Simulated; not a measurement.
Functionals compared on Cl on the 1x1 (100) surface of monoclinic ZrO2 (cut with top plane 2 O), one in a 1x1 cell, started at the site 'bridge O-O (span 5.2 Å)', in the program (plane waves, PAW). The structure was relaxed with PBE; the other rows are single points on it, each with its references at the same level. Cutoff 420 eV (500 eV for r2SCAN). The points keep PBE's geometry, so the relaxation of a polaron and the settling of charge on one site are left out.

Host crystal: monoclinic ZrO2, with a band gap (PBE, scalar-relativistic without spin-orbit coupling).

Set-up: 25 atoms, 9.4 Å thick at the start under the adsorbate (thin: gaps and levels are the slab's own); mesh 4x4x1; 0.01 eV smearing; dipole correction on; 12 atoms held, the rest relaxed; no symmetry held; spin-polarised, ending with about 1.0 μB a cell; orders that need a larger cell were not tried, no spin-orbit, no U, no dispersion correction. At the end it is bonded to Zr. In PBE it is, or lies within 0.03 eV of, the lowest of the starts that converged. These notes are the PBE run's. RPBE: The program's check for a lower electronic state was not made. r2SCAN: The program's check for a lower electronic state was not made. Adsorption energies are against ½ Cl2(g). A negative adsorption energy means that the adsorbate is more stable on the surface than in its reference.

```csv
functional,adsorption energy (eV),gap of the slab on its k-mesh (eV),highest filled level below the top vacuum level (eV),magnetic moment of the cell (μB),rough cost of the single point
PBE,0.11,0.62,7.68,1.00,–
RPBE,0.27,0.65,7.59,1.00,very roughly 5 core-minutes
r2SCAN,-0.11,1.04,8.04,1.00,very roughly 10 core-minutes
```

The program is an electronic-structure code.
